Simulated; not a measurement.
Band gap of LaCl3 (P6₃/m, No. 176; cell taken from a computed entry) at several levels of theory

No measured value is used here.

```tsv
level (code)	value (eV)
dielectric-dependent PBEsol hybrid	6.48
HSE06	5.79
PBE0	6.54
r²SCAN0	(withheld)
```

**Question.** Fill in the missing entries.

**Answer.** 
- r²SCAN0, value (eV): 6.85

Computed values are for a static lattice. Spin–orbit coupling is included only where a level's name says +SOC; with heavier elements it mostly lowers gaps and can invert bands.  Values are at the PBEsol cell. Cutoffs differ between the levels. The program's density-functional and Hartree–Fock values are scalar-relativistic unless marked +SOC, with PAW data made under PBE.
